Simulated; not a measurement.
Consider this model of liquid or glassy (it is in mid-quench) germanium oxide (Ge30O60). The frame is taken from the quench, at a set temperature of 1667 K (mean kinetic temperature of the ramp that ends there 1714 K), run with the CHGNet potential and a short-range wall. O atoms were pushed apart under 1.9 Å during the dynamics, to hinder bonds among them. The volume is set by the preparation, not predicted. It is a model cell: composition and starting density were chosen by hand, and all elements were melted together. The stretch lasted under a few ps.

```
CELL_PARAMETERS angstrom
     11.02443     0.00000     0.00000
      0.00000    11.02443     0.00000
      0.00000     0.00000    11.02443
ATOMIC_POSITIONS crystal
  Ge 0.83231 0.65699 0.14194
  Ge 0.94227 0.57499 0.32943
  Ge 0.86216 0.90988 0.72952
  Ge 0.71547 0.15047 0.70386
  Ge 0.28456 0.30179 0.24209
  Ge 0.20641 0.22188 0.82199
  Ge 0.22346 0.46984 0.77026
  Ge 0.23043 0.63865 0.52911
  Ge 0.40393 0.84154 0.78046
  Ge 0.62507 0.69607 0.67469
  Ge 0.36334 0.83076 0.20863
  Ge 0.83618 0.41686 0.07467
  Ge 0.62940 0.80005 0.26619
  Ge 0.07096 0.23229 0.07311
  Ge 0.93366 0.13102 0.27768
  Ge 0.52606 0.94981 0.03497
  Ge 0.88604 0.50708 0.83699
  Ge 0.24740 0.68203 0.96296
  Ge 0.29863 0.04797 0.61091
  Ge 0.89343 0.31739 0.65785
  Ge 0.68162 0.16149 0.13862
  Ge 0.49519 0.16724 0.38014
  Ge 0.78477 0.01268 0.46026
  Ge 0.17688 0.85415 0.44072
  Ge 0.70398 0.45209 0.49201
  Ge 0.46195 0.44987 0.38087
  Ge 0.44735 0.28129 0.80797
  Ge 0.98269 0.74531 0.92509
  Ge 0.04824 0.34654 0.40364
  Ge 0.61823 0.51143 0.87882
  O  0.88711 0.94685 0.57421
  O  0.92884 0.47777 0.68924
  O  0.98191 0.65045 0.80835
  O  0.19934 0.34737 0.10686
  O  0.21920 0.52882 0.92182
  O  0.42279 0.06997 0.50937
  O  0.30661 0.78551 0.55083
  O  0.08924 0.71674 0.45821
  O  0.52239 0.38054 0.89380
  O  0.07575 0.11075 0.19101
  O  0.24024 0.82840 0.29766
  O  0.99557 0.26400 0.53708
  O  0.09473 0.15083 0.91705
  O  0.49548 0.88929 0.89190
  O  0.67950 0.90562 0.38217
  O  0.73546 0.42470 0.82676
  O  0.38272 0.42590 0.23557
  O  0.85028 0.76878 0.01656
  O  0.17748 0.00069 0.50740
  O  0.83771 0.10194 0.13807
  O  0.35876 0.38747 0.70504
  O  0.90566 0.00572 0.37419
  O  0.35080 0.72305 0.06859
  O  0.11090 0.73658 0.01794
  O  0.60769 0.55689 0.58415
  O  0.74361 0.01310 0.77955
  O  0.26993 0.73916 0.80749
  O  0.61713 0.12343 0.28024
  O  0.32957 0.23274 0.91193
  O  0.71457 0.66266 0.24701
  O  0.90242 0.28351 0.30421
  O  0.33310 0.00846 0.75110
  O  0.70127 0.32676 0.12052
  O  0.08627 0.49015 0.34563
  O  0.17471 0.25155 0.36335
  O  0.56631 0.19952 0.72385
  O  0.71593 0.54946 0.03401
  O  0.62671 0.85613 0.12275
  O  0.83773 0.55344 0.47121
  O  0.96352 0.70846 0.26203
  O  0.87392 0.20812 0.75606
  O  0.59116 0.08877 0.03263
  O  0.49187 0.78756 0.65643
  O  0.35612 0.55080 0.46758
  O  0.96669 0.89730 0.85283
  O  0.93750 0.29376 0.07671
  O  0.95485 0.48409 0.97861
  O  0.77253 0.75724 0.70489
  O  0.54557 0.62590 0.81361
  O  0.59466 0.51766 0.33635
  O  0.76784 0.33342 0.59242
  O  0.50324 0.30394 0.45752
  O  0.17353 0.56697 0.66134
  O  0.38946 0.16761 0.26376
  O  0.86453 0.49907 0.20549
  O  0.22320 0.17837 0.67181
  O  0.40374 0.96774 0.14227
  O  0.48270 0.76011 0.29427
  O  0.70414 0.11800 0.54168
  O  0.10611 0.34612 0.76032
```

The numbers are results of PBE, scalar-relativistic without spin-orbit coupling (plane waves to 420 eV, PAW), not measurements. Sampling: the zone centre alone; Fermi-Dirac width 0.1 eV; no spin polarisation.

Q: What static pressure (without the ions' kinetic part) does the frame have on this sampling and cutoff?

A: 1.39 GPa

Q: Give the forces on the atoms.

A: 
```csv
atom,Fx,Fy,Fz
Ge1,-0.81,2.86,-1.85
Ge2,0.30,-1.70,4.60
Ge3,-1.62,-0.52,-0.07
Ge4,0.52,-0.79,0.33
Ge5,-0.98,-1.90,-0.37
Ge6,-5.56,-0.96,-1.28
Ge7,0.04,-2.04,-0.13
Ge8,1.53,0.24,0.53
Ge9,-3.49,0.22,-2.06
Ge10,-0.22,-0.27,0.39
Ge11,1.23,-2.11,-1.63
Ge12,-2.51,-2.94,-0.96
Ge13,1.97,0.46,1.85
Ge14,4.68,-2.68,-1.50
Ge15,0.28,-1.01,-4.15
Ge16,-0.14,-1.66,1.43
Ge17,1.47,1.64,-1.26
Ge18,-0.34,-0.29,-1.93
Ge19,-1.01,2.11,-4.27
Ge20,10.29,3.79,-0.48
Ge21,3.02,1.53,0.29
Ge22,-1.30,-2.42,0.93
Ge23,-3.27,-3.68,2.28
Ge24,2.22,-0.14,2.20
Ge25,0.19,3.28,-0.25
Ge26,-2.92,0.89,-0.09
Ge27,-0.07,0.67,-2.13
Ge28,-0.42,3.66,1.34
Ge29,-0.92,-3.63,0.35
Ge30,-0.15,-2.50,3.81
O31,0.10,-0.57,1.56
O32,-0.15,-2.05,-0.56
O33,-1.38,-2.31,-1.29
O34,-0.98,-2.46,0.77
O35,0.59,-0.61,-0.42
O36,1.22,0.59,-1.28
O37,-2.91,-0.33,-1.70
O38,1.03,-0.42,0.76
O39,1.44,2.48,2.40
O40,-0.78,0.91,-0.21
O41,-1.73,0.36,0.05
O42,0.32,1.38,-0.40
O43,0.31,1.06,2.08
O44,1.82,0.64,2.14
O45,0.25,-0.14,0.61
O46,2.98,0.50,-0.52
O47,0.61,0.33,1.70
O48,0.30,-1.78,1.56
O49,-0.59,-0.74,-0.38
O50,-1.68,-0.37,1.56
O51,-0.04,-0.20,1.49
O52,3.61,1.40,-3.47
O53,1.49,1.04,2.32
O54,-0.93,0.66,0.59
O55,0.94,0.02,0.29
O56,-0.18,-0.79,0.15
O57,2.13,1.50,0.89
O58,0.25,0.08,1.95
O59,3.18,-0.08,0.53
O60,-0.36,1.99,0.62
O61,1.62,1.18,2.44
O62,2.23,-4.76,3.17
O63,-0.25,-1.04,-0.44
O64,-1.40,0.55,0.60
O65,0.56,1.68,-0.32
O66,-1.30,0.38,0.70
O67,0.49,-0.63,-1.26
O68,0.16,1.09,-2.74
O69,0.84,-0.95,-2.14
O70,-1.22,1.17,-2.53
O71,-2.32,-2.95,2.02
O72,0.19,1.70,-1.61
O73,1.18,0.34,0.05
O74,-0.03,-0.73,-0.44
O75,-0.32,-0.50,-1.17
O76,-2.46,0.63,-0.30
O77,-0.99,0.70,-0.37
O78,-0.77,-0.09,0.09
O79,0.06,2.04,-0.95
O80,1.93,-1.62,2.34
O81,-9.25,1.64,-5.08
O82,0.48,2.52,0.37
O83,-0.31,1.20,-2.02
O84,-2.19,1.81,-1.02
O85,0.63,1.33,1.06
O86,0.33,-0.50,-1.51
O87,-0.18,0.01,-0.87
O88,-2.26,-0.19,0.42
O89,-0.70,0.57,-0.17
O90,2.40,1.22,1.97
```
(forces in eV/Å)
